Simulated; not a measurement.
A structure of C 3C slid on a shuffle plane off equilibrium:

```yaml
crystal:
  lattice:
    - [2.52547, 0.00000, 0.00000]
    - [-1.26273, 2.18712, 0.00000]
    - [0.00000, 1.16646, 12.37221]
  atoms:
    - { symbol: C, position: [0.00000, 0.00000, 0.00000] }
    - { symbol: C, position: [0.96667, 0.93333, 0.12500] }
    - { symbol: C, position: [0.28889, 0.57778, 0.16667] }
    - { symbol: C, position: [0.25556, 0.51111, 0.29167] }
    - { symbol: C, position: [0.57778, 0.15556, 0.33333] }
    - { symbol: C, position: [0.54444, 0.08889, 0.45833] }
    - { symbol: C, position: [0.86667, 0.73333, 0.50000] }
    - { symbol: C, position: [0.83333, 0.66667, 0.62500] }
    - { symbol: C, position: [0.15556, 0.31111, 0.66667] }
    - { symbol: C, position: [0.12222, 0.24445, 0.79167] }
    - { symbol: C, position: [0.44445, 0.88889, 0.83333] }
    - { symbol: C, position: [0.67778, 0.35556, 0.95833] }
```

All values below come from PBE (plane waves to 420 eV, PAW). Spin–orbit coupling is left out. Its k-point mesh 9×9×2, Fermi–Dirac width 0.01 eV.

Q: What forces act on the atoms (eV/Å, in the order given)?

A: 
```csv
atom,Fx,Fy,Fz
C1,0.000,0.459,0.129
C2,0.000,-0.040,0.394
C3,0.000,0.036,-0.132
C4,0.000,-0.006,0.138
C5,0.000,0.005,-0.118
C6,0.000,-0.005,0.118
C7,0.000,0.006,-0.138
C8,0.000,-0.036,0.132
C9,0.000,0.040,-0.394
C10,0.000,-0.459,-0.129
C11,0.000,2.073,-3.032
C12,0.000,-2.073,3.032
```
